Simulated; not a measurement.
A computed series for Pt: response to strain

Consider Pt in the fcc (Cu type) structure (space group Fm-3m, No. 225; relaxed with 0.1 eV smearing).

```
Pt
1.0
    0.00000     1.98594     1.98594
    1.98594     0.00000     1.98594
    1.98594     1.98594     0.00000
Pt
1
Direct
  0.00000   0.00000   0.00000
```

Cartesian axes are those of the cell as printed.

Strains are applied to the cell and any free atomic positions relax; under biaxial strain the out-of-plane vector relaxes too.

Method: PBE (plane waves to 420 eV, PAW, no SOC), earlier PAW set.

Notes on the quantities. pressure: mean of the normal stresses, compression positive; energy relative to the base: free energy F.

```json
[
 {"change": "base", "pressure": "0.0 GPa", "shortest interatomic distance": "2.809 Å", "space group": "Fm-3m (No. 225)", "energy relative to the base": "0 meV/atom"},
 {"change": "biaxial strain +2.39 %, plane normal [110], relaxed out of plane", "pressure": "-5.2 GPa", "shortest interatomic distance": "2.746 Å", "space group": "Immm (No. 71)", "energy relative to the base": "+18 meV/atom"},
 {"change": "biaxial strain −2.24 %, plane normal [111], relaxed out of plane", "pressure": "5.5 GPa", "shortest interatomic distance": "2.746 Å", "space group": "R-3m (No. 166)", "energy relative to the base": "+17 meV/atom"},
 {"change": "biaxial strain +4.86 %, plane normal [111], relaxed out of plane", "pressure": "-7.5 GPa", "shortest interatomic distance": "2.764 Å", "space group": "R-3m (No. 166)", "energy relative to the base": "+59 meV/atom"},
 {"change": "isotropic strain −5.98 %", "pressure": "75.0 GPa", "shortest interatomic distance": "2.641 Å", "space group": "Fm-3m (No. 225)", "energy relative to the base": "+0.510 eV/atom"},
 {"change": "isotropic strain −0.53 %", "pressure": "4.1 GPa", "shortest interatomic distance": "2.794 Å", "space group": "Fm-3m (No. 225)", "energy relative to the base": "+3.1 meV/atom"},
 {"change": "isotropic strain +1.23 %", "pressure": "___", "shortest interatomic distance": "2.843 Å", "space group": "Fm-3m (No. 225)", "energy relative to the base": "___"},
 {"change": "uniaxial strain ε_xx = +1.04 %", "pressure": "-2.5 GPa", "shortest interatomic distance": "2.809 Å", "space group": "I4/mmm (No. 139)", "energy relative to the base": "+1.6 meV/atom"},
 {"change": "uniaxial strain ε_yy = −0.41 %", "pressure": "1.0 GPa", "shortest interatomic distance": "2.803 Å", "space group": "I4/mmm (No. 139)", "energy relative to the base": "+0.3 meV/atom"},
 {"change": "uniaxial strain ε_zz = +4.75 %", "pressure": "-9.9 GPa", "shortest interatomic distance": "2.809 Å", "space group": "I4/mmm (No. 139)", "energy relative to the base": "+31 meV/atom"}
]
```

Complete the table.


- isotropic strain +1.23 %, pressure: -8.2 GPa
- isotropic strain +1.23 %, energy relative to the base: +16 meV/atom

A biaxial case was relaxed in a doubled cell and then solved in the primitive one. No phonon test of stability was made. The final runs are not spin-polarised. Pt lies near a magnetic instability that expansion can trigger; it was not tested.

The program is an electronic-structure code.
